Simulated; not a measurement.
We consider antifluorite Li2Te, described by PBE0 (plane waves, PAW).

Run with plane-wave cutoff 460 eV, 8×8×8 k mesh, Fermi–Dirac smearing 0.01 eV, scalar-relativistic PAW data made under PBE.

The cell has the measured lattice: a = b = c = 6.5168 Å, α = β = γ = 90.00°.

Q: Estimate the band gap and smallest direct gap on the k points sampled that the calculation returns.

A: 
* **band gap**: 3.84 eV (on the SCF k mesh)
* **smallest direct gap on the k points sampled**: 4.61 eV

Note: cell and atoms aren't relaxed at this level (pressure -0.4 GPa).

Spin–orbit coupling is not included; with these elements it can move the gap by several tenths of an eV or more.

Static lattice: no zero-point or thermal effects.
